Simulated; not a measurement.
rock salt PbS, (001) cell, strained to PbS +2.0% (held in plane at the lattice of PbS strained by +2 %): strain +2.02 and +2.02 % in plane, -0.59 % along the normal after relaxing.

```yaml
crystal:
  lattice:
    - [4.33438, 0.00000, 0.00000]
    - [0.00000, 4.33438, 0.00000]
    - [0.00000, 0.00000, 5.97239]
  atoms:
    - { symbol: Pb, position: [0.00000, 0.00000, 0.00000] }
    - { symbol: S, position: [0.50000, 0.50000, 0.00000] }
    - { symbol: Pb, position: [0.50000, 0.50000, 0.50000] }
    - { symbol: S, position: [0.00000, 0.00000, 0.50000] }
```

Levels used, each named beside its values: PBE (plane waves to 420 eV, PAW); PBE with spin-orbit coupling (plane waves to 420 eV, PAW); HSE06 (plane waves to 420 eV, PAW); HSE06 with spin-orbit coupling (plane waves to 420 eV, PAW). Geometries and values that name no level are of the first. Values not marked SOC have no spin–orbit coupling. Its k-point mesh 7×7×5, Fermi–Dirac width 0.01 eV. HSE06 ran on meshes of its own (5×5×4, 4×4×3); its edges and gaps are taken over the mesh and over extra points off it, mostly where PBE has its edges.

All levels ran on one geometry.

| level | mesh | gap (eV) | valence edge over the mean potential (eV) | conduction edge (eV) |
|---|---|---|---|---|
| PBE | 7×7×5 | 0.58 | 3.20 | 3.78 |
| HSE06 | 5×5×4 | ? | ? | ? |
| PBE+SOC | 7×7×5 | 0.13 | 3.17 | 3.30 |
| HSE06+SOC | 4×4×3 | ? | ? | ? |

Question: Some entries are withheld; supply them.

Answer: 
- HSE06, gap (eV): 1.05
- HSE06, valence edge over the mean potential (eV): 2.88
- HSE06, conduction edge (eV): 3.93
- HSE06+SOC, gap (eV): 0.55
- HSE06+SOC, valence edge over the mean potential (eV): 2.87
- HSE06+SOC, conduction edge (eV): 3.42
